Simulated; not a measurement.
Response to strain and stress in P

Consider P in the black-P type structure (space group Cmce, No. 64; a = 3.302 Å, b = 10.691 Å, c = 4.467 Å). Axes: x, y, z lie along a, b, c of the conventional cell.

Atoms relax in every strained cell; under biaxial strain the out-of-plane vector relaxes, under stress the whole cell.

All numbers come from r2SCAN+rVV10, scalar-relativistic without spin-orbit coupling.

Notes on the quantities. band gap:  (uncertain: the edges found look like a band crossing or inverted bands).

```csv
variant,band gap,pressure,volume per atom
base,under 0.05 eV,0.0 GPa,19.71 Å³
"biaxial strain −3.48 %, plane normal [001]",zero,3.3 GPa,18.75 Å³
"biaxial strain −2.64 %, plane normal [001]",zero,___,___
"biaxial strain −0.56 %, plane normal [001]",zero,0.5 GPa,19.56 Å³
isotropic strain −0.32 %,under 0.05 eV,0.44 GPa,19.52 Å³
isotropic strain +1.01 %,0.17 eV,-1.27 GPa,20.31 Å³
isotropic strain +1.08 %,0.18 eV,-1.35 GPa,20.36 Å³
uniaxial strain ε_zz = −1.95 %,under 0.05 eV,0.66 GPa,19.33 Å³
tensor shear ε_xy = −0.63 %,under 0.05 eV,0.00 GPa,19.71 Å³
tensor shear ε_yz = +0.69 %,under 0.05 eV,0.01 GPa,19.71 Å³
```

Task: Some entries are withheld; estimate them.

Result: 
- biaxial strain −2.64 %, plane normal [001], pressure: 2.4 GPa
- biaxial strain −2.64 %, plane normal [001], volume per atom: 18.99 Å³

Each relaxation kept the symmetry of its starting cell; stability was not tested. Whether a small gap is open or closed can change with the level of theory.
